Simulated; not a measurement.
Starting structure for a constructed model of the (111) surface of fcc Al, a pseudomorphic layer of Os in the other hollow (bottom of the slab: a bare face, its two planes held).

```
CELL_PARAMETERS angstrom
      2.85810     0.00000     0.00000
     -1.42905     2.47518     0.00000
      0.00000     0.00000    30.00000
ATOMIC_POSITIONS crystal
  Al 0.33333 0.66667 0.26845
  Al 0.66667 0.33333 0.34624
  Al 0.00000 0.00000 0.42403
  Al 0.33333 0.66667 0.50181
  Al 0.66667 0.33333 0.57960
  Al 0.00000 0.00000 0.65739
  Os 0.66667 0.33333 0.73155
```

Method: PBE (plane waves to 420 eV, PAW).

Set-up: 7 atoms, 13.9 Å thick at the start with caps and adatoms (thin: gaps and levels are the slab's own); mesh 15x15x1; 0.1 eV smearing; dipole correction on; 2 atoms held, the rest relaxed; held to the start's symmetry, so lower structures may exist; no spin, no spin-orbit, no U. Held atoms (counted from 1): 1, 2.

Which atoms move most when this structure relaxes, how far, and what energy is gained?

the energy falls by 0.29 eV. In PBE it lies 0.10 eV a 1x1 cell over the lowest computed structure of the same composition (a pseudomorphic layer of Os in the host's stacking). Moves over a fifth of the largest (Å, atoms counted from 1):

```tsv
atom	Δx	Δy	Δz
Os7	0.00	0.00	-0.27
```

Path of the relaxation:

| step | E − E_final (eV) | largest force component (eV/Å) |
|---|---|---|
| 1 | 0.294 | 1.575 |
| 2 | 0.006 | 0.171 |
| 3 | 0.003 | 0.131 |
| 4 | 0.000 | 0.018 |
| 5 | 0.000 | 0.018 |
